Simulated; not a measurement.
Cell and atoms of liquid or glassy (it is in mid-quench) In9Ga9Zn9O36Cu: The frame is taken from the quench, at a set temperature of 1667 K (mean kinetic temperature of the ramp that ends there 1872 K), run with the CHGNet potential and a short-range wall. O atoms were pushed apart under 1.9 Å during the dynamics, to hinder bonds among them. The volume is set by the preparation, not predicted. It is a model cell: composition and starting density were chosen by hand, and all elements were melted together. Levels lie close to the Fermi energy in this frame, and no moments were tried. The stretch lasted under a few ps.

```
CELL_PARAMETERS angstrom
      9.30715     0.00000     0.00000
      0.00000     9.30715     0.00000
      0.00000     0.00000     9.30715
ATOMIC_POSITIONS crystal
  In 0.17740 0.30876 0.27733
  In 0.58879 0.29551 0.82301
  In 0.50878 0.95438 0.85917
  In 0.35501 0.52025 0.75995
  In 0.41711 0.78277 0.23196
  In 0.79850 0.54153 0.20684
  In 0.74944 0.27578 0.46764
  In 0.06048 0.53528 0.95524
  In 0.16009 0.97069 0.65813
  Ga 0.90615 0.23759 0.11843
  Ga 0.18581 0.67766 0.50270
  Ga 0.81436 0.83967 0.04017
  Ga 0.09958 0.81120 0.20217
  Ga 0.23757 0.80029 0.92749
  Ga 0.06565 0.04400 0.93548
  Ga 0.73556 0.93379 0.36668
  Ga 0.41733 0.17160 0.55406
  Ga 0.68058 0.63560 0.80846
  Zn 0.25523 0.26573 0.94374
  Zn 0.86234 0.96001 0.65247
  Zn 0.88743 0.39577 0.82401
  Zn 0.10100 0.32640 0.59997
  Zn 0.76320 0.64140 0.57493
  Zn 0.43655 0.49825 0.09783
  Zn 0.44147 0.49811 0.38926
  Zn 0.47440 0.83054 0.59171
  Zn 0.55840 0.19136 0.16551
  O  0.87871 0.03539 0.03611
  O  0.77405 0.28891 0.95456
  O  0.88981 0.82061 0.24752
  O  0.78873 0.50928 0.40716
  O  0.03412 0.84312 0.51725
  O  0.09884 0.18623 0.08507
  O  0.23833 0.48281 0.54671
  O  0.78937 0.65106 0.00521
  O  0.86080 0.57291 0.74697
  O  0.55976 0.97178 0.28474
  O  0.50598 0.14880 0.96623
  O  0.24443 0.17107 0.47986
  O  0.39309 0.31204 0.20268
  O  0.97690 0.42404 0.17225
  O  0.09366 0.34312 0.80867
  O  0.70495 0.84262 0.59006
  O  0.36946 0.75984 0.42900
  O  0.52846 0.58550 0.23953
  O  0.27733 0.98093 0.84661
  O  0.50733 0.01787 0.65070
  O  0.36138 0.26952 0.72715
  O  0.55088 0.50217 0.91158
  O  0.26951 0.45339 0.97058
  O  0.78500 0.28533 0.67187
  O  0.25109 0.72323 0.71883
  O  0.83067 0.06915 0.45224
  O  0.97958 0.06763 0.74419
  O  0.01317 0.82430 0.95693
  O  0.72547 0.25673 0.23005
  O  0.00475 0.25923 0.41389
  O  0.21939 0.92615 0.13071
  O  0.53511 0.35491 0.48784
  O  0.71448 0.86033 0.86868
  O  0.43500 0.77582 0.00228
  O  0.54545 0.60377 0.65741
  O  0.12463 0.64189 0.31634
  Cu 0.06657 0.05205 0.42472
```

Computed with PBE, scalar-relativistic without spin-orbit coupling (plane waves to 420 eV, PAW). Sampling: the zone centre alone; Fermi-Dirac width 0.1 eV; no spin polarisation, though the count of electrons is odd. One k-point is coarse where levels lie close to the Fermi energy, as here: forces can move by some tenths of an eV/Å on a denser mesh.

Q: What static pressure (without the ions' kinetic part) does the frame have on this sampling and cutoff?

A: 7.50 GPa

Q: What forces act on the atoms?

A: 
```
atom     Fx     Fy     Fz
----  -----  -----  -----
In1    0.49   0.49   0.01
In2    1.24  -0.39  -0.97
In3    1.44   0.12   2.50
In4    0.63  -0.96  -1.28
In5    1.57   2.93  -3.25
In6   -1.57   1.39  -1.68
In7    0.06   1.91  -2.90
In8   -0.52   1.13   1.26
In9    1.32  -0.65  -0.81
Ga10  -3.85  -0.92  -0.92
Ga11  -0.40   0.09  -0.22
Ga12   1.25   2.02   0.30
Ga13  -4.51  -2.73   2.75
Ga14   0.21  -0.51   0.61
Ga15  -2.68  -0.60   1.50
Ga16  -0.52  -2.00  -0.66
Ga17   2.49   2.45   0.95
Ga18  -0.87   1.03   3.97
Zn19   0.66  -3.20  -0.87
Zn20  -3.77  -1.97  -1.31
Zn21  -1.36  -3.29  -1.18
Zn22  -0.03  -0.19  -0.18
Zn23   0.67  -0.69  -3.35
Zn24  -0.61  -1.37  -2.75
Zn25  -0.54  -1.08   2.04
Zn26   1.01  -1.95  -0.98
Zn27  -1.20  -1.47  -0.60
O28    0.34   0.94   0.59
O29    1.55   0.75   1.09
O30   -1.37   0.11  -0.57
O31   -0.24   0.28   3.58
O32    1.54   0.13   0.23
O33    1.57  -0.04  -0.75
O34    0.17   0.97  -0.36
O35    0.07  -2.63   1.79
O36    0.37   1.77  -0.91
O37    0.12  -0.68  -0.35
O38   -0.81  -0.31   0.70
O39   -1.32  -1.44  -0.78
O40   -1.69   0.46   0.54
O41    2.14  -0.25  -1.87
O42   -0.80   0.30  -0.58
O43    0.61  -0.80  -2.31
O44   -1.40  -0.51   3.69
O45    1.94   1.95   0.28
O46   -1.78   1.08   0.17
O47   -0.66   1.54  -1.46
O48    0.87   0.91   1.15
O49   -0.34  -0.27  -0.30
O50    1.16   3.98   1.12
O51   -1.00  -0.01   2.39
O52   -0.21   0.60   0.56
O53    1.31  -0.27   0.83
O54    3.36   1.79   2.48
O55    3.12  -0.89  -0.21
O56    2.54   0.91   1.22
O57    0.61   0.51   0.17
O58    2.43   0.86  -0.57
O59   -0.77  -3.28   1.07
O60   -1.58  -0.42  -1.24
O61   -1.35  -0.22  -0.64
O62   -0.05   1.53  -0.39
O63    0.46   0.69  -1.87
Cu64  -1.57   0.41  -0.47
```
(forces in eV/Å)
